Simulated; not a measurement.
ZnS (R3m), PBE with spin-orbit coupling, rigid bands: Condition of this run: uniaxial stress along [111] of 3 GPa (compression positive) (the target of the relaxation). band gap 2.15 eV, N_c = 1.99e18 cm⁻³ and N_v = 1.94e19 cm⁻³ at 300 K, conductivity masses of 0.191 mₑ (electrons) and 0.576 mₑ (holes), both averaged over directions; under this stress holes are much lighter along [111] than across it, so the hole estimates below are for the average only. Take k_BT = 0.02585 eV.

Q: A film of it is 3 nm thick. Estimate the confinement energies in an infinite well.

A: ħ²π²/(2m t²) = 0.376 eV·nm²/(m/mₑ × t²) gives 219 meV for electrons and 72.5 meV for holes, so the gap would widen to about 2.44 eV. Finite barriers and nonparabolic bands lower this, and with several valleys or bands the heaviest mass along the normal sets the lowest level, not this average.

Q: Find the intrinsic carrier density and the intrinsic Fermi level.

A: n_i = √(N_c N_v) exp(−E_g/2k_BT) = 6.21e18 × exp(−41.58) = 5.4e0 cm⁻³. The level lies (k_BT/2) ln(N_v/N_c) = 29 meV from mid-gap (positive towards the conduction band). Each 0.1 eV added to the gap lowers n_i by a factor of 6.9.

Q: What thermal injection velocity √(2k_BT/πm) limits a ballistic channel?

A: 1.23e7 cm/s for electrons and 7.09e6 cm/s for holes, a ratio of √(m_h/m_e) = 1.74, for dilute carriers.

Rigid, parabolic bands with the computed gap; masses take one relaxation time for all states. Geometry: cell and atoms relaxed with PBEsol.
